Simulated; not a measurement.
Consider Mg2Ge in the anti-fluorite structure (space group Fm-3m, No. 225; a = 6.421 Å). Axes: x, y, z lie along the cube axes.

Method: PBE (PAW, no SOC).

Before the change:

- Pressure = 0.0 GPa
- Band gap = 0.17 eV

Perturbation: uniaxial strain ε_xx = −2.40 %, all other strain components held at zero, atoms relaxed at fixed cell.

Question: Predict the new pressure.

Answer: The pressure (mean of the normal stresses, compression positive) goes from zero to 1.3 GPa.

Question: What does the calculation give for the band gap after the change?

Answer: The band gap goes from 0.17 eV to zero.

No phonon test of stability was made. The final runs are not spin-polarised. A zero or small gap of Mg2Ge can be the functional's error rather than a property of the material.
